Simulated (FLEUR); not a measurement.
## Converging the k-point mesh: KF (I4mm, 2 atoms in the cell)

```
CELL_PARAMETERS angstrom
      0.00000     2.68838     2.68838
      2.68838     0.00000     2.68838
      2.68838     2.68838     0.00000
ATOMIC_POSITIONS crystal
  K  0.00930 0.00930 0.99070
  F  0.50000 0.50000 0.50000
```

Method: PBE, all-electron FLAPW (FLEUR), scalar-relativistic valence.

Base settings: Kmax = 3.8 1/bohr; GmaxXC = 11.4 1/bohr; xcFunctional = pbe; jspins = 1; l_soc = F; mode = hist; fermiSmearingEnergy = 0.00183747 Htr; mesh (inpgen div1-3) = 4 4 4; inpgen gamma flag = true; Gmax = 11.4 1/bohr.

Moved along: kpt_gamma.

Only quantities that move along the ladder and can be compared are tabulated.

Core times come from one kind of shared machine, to one figure; runs under 30 s give none.

The starting cell has typed, rounded lattice constants, without a prior relaxation at this level. Its lattice was rescaled by up to half a per cent. One atom was moved a little off its site on purpose. Values depend on the basis (sphere radii, cutoffs, local orbitals), which need not be converged.

Steps (kpt_div): 2 2 2; 3 3 3; 4 4 4; 5 5 5; 6 6 6; 7 7 7; 8 8 8; 9 9 9; 10 10 10; 11 11 11; 12 12 12; 15 15 15; 19 19 19.

### Question
What is the coarsest kpt_div that holds the free energy within 0.5 meV/atom of the last step, with all finer ones?

### Answer
10 10 10, at about 0.2 of the last step's time; the step before is off by 1.0 meV/atom.

```csv
kpt_div,free energy less the last step's (meV/atom),gap on the mesh (eV),core time / last (rough)
2 2 2,19.05,6.222,–
3 3 3,2.68,6.239,–
4 4 4,-1.91,6.236,0.07
5 5 5,-2.39,6.236,0.06
6 6 6,1.32,6.239,0.09
7 7 7,-0.80,6.237,0.1
8 8 8,-0.84,6.237,0.1
9 9 9,1.02,6.239,0.1
10 10 10,-0.27,6.238,0.2
11 11 11,-0.18,6.238,0.2
12 12 12,-0.45,6.237,0.4
15 15 15,0.05,6.238,0.5
19 19 19,0.00,6.238,1
```
